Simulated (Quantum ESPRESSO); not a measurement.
Worked example: self-consistent single point of Mg3Co (Fm-3m, 4 atoms in the cell) in Quantum ESPRESSO.

Computed with PBEsol, PseudoDojo standard norm-conserving (PBESOL) pseudopotentials (plane waves; Quantum ESPRESSO).

```xyz
4
Lattice="0.0000 3.2542 3.2542 3.2542 0.0000 3.2542 3.2542 3.2542 0.0000" Properties=species:S:1:pos:R:3 pbc="T T T"
Mg     1.6271     1.6271     1.6271
Mg     4.8813     4.8813     4.8813
Mg     3.2542     3.2542     3.2542
Co     0.0000     0.0000     0.0000
```
Moments meant for the start (each program seeds them in its own way; μB, in the order of the atoms Mg Mg Mg Co): 0.0 0.0 0.0 3.0.

Reference input (self-consistent single point, DFT, PBEsol, plane waves, PseudoDojo standard norm-conserving (PBESOL) pseudopotentials): ecutwfc = 100 Ry; occupations = smearing; smearing = fermi-dirac; degauss = 0.0036749 Ry; nspin = 2; potentials = {Mg: Mg.upf, Co: Co.upf}; K_POINTS = automatic 5 5 5 0 0 0; conv_thr = 1e-09 Ry; mixing_beta = 0.3. This run's input differs from it in these lines:

```diff
@@ -16,3 +16,3 @@
  smearing = 'fermi-dirac'
- degauss = 0.0036749
+ degauss = 0.02205
  nspin = 2
```

The program printed (abridged):

```
     Self-consistent Calculation

     iteration #  1     ecut=   100.00 Ry     beta= 0.30

---- Real-time Memory Report at c_bands before calling an iterative solver
           156 MiB given to the printing process from OS
           134 MiB allocation reported by mallinfo(arena+hblkhd)
------------------

     total energy              =    -660.85615232 Ry
     estimated scf accuracy    <       1.74965168 Ry

     total magnetization       =     0.52 Bohr mag/cell
     absolute magnetization    =     0.71 Bohr mag/cell

     iteration #  2     ecut=   100.00 Ry     beta= 0.30

   [... lines left out ...]
     absolute magnetization    =     0.64 Bohr mag/cell

     iteration # 17     ecut=   100.00 Ry     beta= 0.30

---- Real-time Memory Report at c_bands before calling an iterative solver
           240 MiB given to the printing process from OS
           217 MiB allocation reported by mallinfo(arena+hblkhd)
------------------

     Magnetic moment per site  (integrated on atomic sphere of radius R)
     atom   1 (R=0.253)  charge=  8.8306  magn= -0.0117
     atom   2 (R=0.253)  charge=  8.8306  magn= -0.0117
     atom   3 (R=0.253)  charge=  8.8132  magn= -0.0114
     atom   4 (R=0.253)  charge= 16.0792  magn=  0.5523
     End of self-consistent calculation

     the Fermi energy is     8.5006 ev

!    total energy              =    -661.46450687 Ry
     estimated scf accuracy    <          6.3E-10 Ry
     smearing contrib. (-TS)   =      -0.06885868 Ry
     internal energy E=F+TS    =    -661.39564819 Ry

     total magnetization       =     0.49 Bohr mag/cell
     absolute magnetization    =     0.63 Bohr mag/cell

     convergence has been achieved in  17 iterations

     Forces acting on atoms (cartesian axes, Ry/au):

     atom    1 type  1   force =     0.00000000   -0.00000000   -0.00000000
   [... zero for the other atoms too ...]

     Total force =     0.000000     Total SCF correction =     0.000000

          total   stress  (Ry/bohr**3)                   (kbar)     P=       -4.22
  -0.00002866  -0.00000000  -0.00000000           -4.22       -0.00       -0.00
  -0.00000000  -0.00002866  -0.00000000           -0.00       -4.22       -0.00
  -0.00000000  -0.00000000  -0.00002866           -0.00       -0.00       -4.22

   JOB DONE.
```

The run converged in 17 iterations. Against the reference run the free energy drops by 112 meV/atom, the pressure goes from -1.61 to -0.42 GPa and the size of the net moment stays at 0.12 μB/atom.

The starting cell comes from a database of computed structures (which also holds hypothetical and non-ambient phases and stackings), without a prior relaxation at this level. The moments shrank to a small part of their start, a low-spin state that need not be the lowest.

Cost on one core of a shared machine: roughly 80 s.
